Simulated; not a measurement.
Band offsets of MgSe less BeTe at a (001) junction, both in the zinc blende type (MgSe held in this type, which need not be the stable form) on the lattice of MgSe, plain interfaces, from a 6/6 superlattice relaxed at PBE. Every level ran on that geometry; hybrids on coarser meshes.

Methods: PBE (plane waves to 420 eV, PAW); HSE06 (plane waves to 420 eV, PAW). Geometries and values that name no level are of the first. Spin–orbit coupling is left out; with elements this heavy it can move edges by tenths of an eV. Its k-point mesh 6×6×1, Fermi–Dirac width 0.01 eV. HSE06 ran on meshes of its own (5×5×4, 4×4×1); its edges and gaps are taken over the mesh and over extra points off it, mostly where PBE has its edges.

| level | valence offset (eV) | conduction offset (eV) | alignment |
|---|---|---|---|
| PBE | -1.54 | – | – |
| HSE06 edges, PBE line-up | ___ | ___ | ___ |
| HSE06 | ___ | ___ | – |

Q: What belongs in the gaps?

A: 
- HSE06 edges, PBE line-up, valence offset (eV): -1.75
- HSE06 edges, PBE line-up, conduction offset (eV): -0.41
- HSE06 edges, PBE line-up, alignment: type II
- HSE06, valence offset (eV): -1.77
- HSE06, conduction offset (eV): -0.43

Against the last row, PBE's valence offset differs by +0.23 eV (PBE less that row).
